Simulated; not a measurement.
System: C (R-3m, No. 166, 8 atoms in the cell; start mp-569416; stacks of four graphene layers with wide empty gaps between the stacks, a hypothetical form). Method: PBE0 (PAW).

Settings: plane-wave cutoff 460 eV, 10×10×10 k mesh, Fermi–Dirac smearing 0.01 eV, scalar-relativistic PAW data made under PBE. The mesh misses the K point, where the filled and empty bands of graphene layers meet or nearly meet, so its highest filled level lies well below the true band edge, and the gap of 2.5 eV on this mesh is an artefact.

The cell is the one relaxed with PBEsol. Conventional cell: a = 2.4586 Å, b = 2.4586 Å, c = 55.9382 Å, α = 90.00°, β = 90.00°, γ = 120.00°.

```yaml
crystal:
  lattice:
    - [1.22931, 0.70974, 18.64607]
    - [-1.22931, 0.70974, 18.64607]
    - [0.00000, -1.41949, 18.64607]
  atoms:
    - { symbol: C, position: [0.03274, 0.03274, 0.03274] }
    - { symbol: C, position: [0.96726, 0.96726, 0.96726] }
    - { symbol: C, position: [0.90179, 0.90179, 0.90179] }
    - { symbol: C, position: [0.09821, 0.09821, 0.09821] }
    - { symbol: C, position: [0.76488, 0.76488, 0.76488] }
    - { symbol: C, position: [0.23512, 0.23512, 0.23512] }
    - { symbol: C, position: [0.36607, 0.36607, 0.36607] }
    - { symbol: C, position: [0.63393, 0.63393, 0.63393] }
```

### Question
List the 21 lowest band energies at Γ above −25 eV (eV, relative to the highest filled level on this mesh, not the true valence band maximum), grouping those that round alike.

### Answer
At Γ: -21.40, -21.36, -21.31, -21.27, -8.65, -8.33, -7.92, -7.56, -3.18 (×8), 4.89, 6.19, 6.23, 8.49, 9.28.

Note: the run warned that its exchange threshold was loose for the stress; cell and atoms aren't relaxed at this level (pressure -2.3 GPa).

A start named mp-… is a Materials Project structure, which need not be a measured phase.
